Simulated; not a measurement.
Pressure series in PbTiO3

The parent structure is PbTiO3 (space group P4mm, No. 99).

```
CELL_PARAMETERS angstrom
      3.84192     0.00000     0.00000
      0.00000     3.84192     0.00000
      0.00000     0.00000     4.48707
ATOMIC_POSITIONS crystal
  Ti 0.50000 0.50000 0.47506
  Pb 0.00000 0.00000 0.02361
  O  0.50000 0.50000 0.86311
  O  0.50000 0.00000 0.37211
  O  0.00000 0.50000 0.37211
```

Cell and atoms are relaxed at each pressure.

All numbers come from an electronic-structure code, r2SCAN, PAW, cutoff 500 eV, scalar-relativistic without spin-orbit coupling.

Question: Only one of these has a direct gap. Which?
A) pressure −2 GPa
B) pressure −1 GPa
C) pressure 50 GPa

Answer: C, pressure 50 GPa. Computed: pressure −1 GPa: indirect, X → Z; pressure 50 GPa: direct at Z; pressure −2 GPa: indirect, X → Z

Spin-orbit coupling, missing from the scalar runs, can matter with Pb. Load acts through the strain it causes; cell and atoms are relaxed under it. Whether these cells are dynamically stable was not tested. No other phases were tried under pressure. All final runs are without spin polarisation. Along this pressure series the structure jumps between pressure 30 GPa and pressure 50 GPa; cells beyond that are another form of it.
